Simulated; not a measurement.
## Ba: response to strain

The reference is Ba in the bcc (W type) structure (space group Im-3m, No. 229; relaxed with 0.1 eV smearing).

```
Ba
1.0
   -2.51206     2.51206     2.51206
    2.51206    -2.51206     2.51206
    2.51206     2.51206    -2.51206
Ba
1
Direct
  0.00000   0.00000   0.00000
```

Cartesian axes are those of the cell as printed.

Strains are applied to the cell and any free atomic positions relax; under biaxial strain the out-of-plane vector relaxes too.

The values are results of an electronic-structure code, PBE, PAW, cutoff 420 eV, without spin-orbit coupling, not measurements.

Candidates:
(a) tensor shear ε_xy = +1.76 %
(b) biaxial strain −4.84 %, plane normal [111], relaxed out of plane
(c) biaxial strain −1.31 %, plane normal [001], relaxed out of plane
(d) uniaxial strain ε_yy = +0.44 %

Notes on the quantities. energy relative to the base: free energy F.

Question: Order them by energy relative to the base, lowest first.

Answer: (d) uniaxial strain ε_yy = +0.44 % (0.0 meV/atom), (c) biaxial strain −1.31 %, plane normal [001], relaxed out of plane (+0.6 meV/atom), (a) tensor shear ε_xy = +1.76 % (+2.5 meV/atom), (b) biaxial strain −4.84 %, plane normal [111], relaxed out of plane (+23 meV/atom)

No phonon test of stability was made.
